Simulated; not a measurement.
## Response to strain in CdTe

Base system: CdTe in the zinc blende structure (space group F-43m, No. 216; a = 6.4887 Å). Axes: x, y, z lie along the cube axes.

Strains are applied to the cell and any free atomic positions relax.

Method: PBEsol, PAW, 420 eV (scalar-relativistic without spin-orbit coupling).

```
uniaxial strain ε_zz (%)  band gap (eV)
------------------------  -------------
0                                  0.65
0.5                                   ?
1                                  0.61
1.5                                0.59
2                                  0.57
2.5                                0.55
3                                  0.53
```

Problem. Fit E_g = E₀ + Dε (ε in %) to the rows shown and predict the withheld row.

Solution. Least squares on the printed values gives E₀ = 0.65 eV, D = -40.0 meV per % of strain (largest residual 0.00 eV); this predicts 0.63 eV, and the run gives 0.63 eV, in agreement.

Spin-orbit coupling, missing from the scalar runs, can matter with Te. Whether these cells are dynamically stable was not tested.
